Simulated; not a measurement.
SiC (zinc blende, 3C), cut as [100] wire, round, centred on channel, 0.61 nm across, surface reconstructed, with C–C and Si–Si bonds between neighbouring surface atoms, and the remaining dangling bonds passivated with hydrogen; geometry relaxed with PBE. The relaxation kept the symmetry of its start, so a lower minimum of less symmetry isn't excluded. The period along the axis is held at the bulk value. With PBE run with an electronic-structure code the gap on the k-mesh of the run is 2.76 eV. k-points: Γ-centred 1×1×6 mesh; occupations: Fermi-Dirac, 0.020 eV; spin polarisation not allowed. No spin-orbit coupling.

What gap does HSE06 give on the same geometry and mesh?

3.68 eV, wider by 0.93 eV.
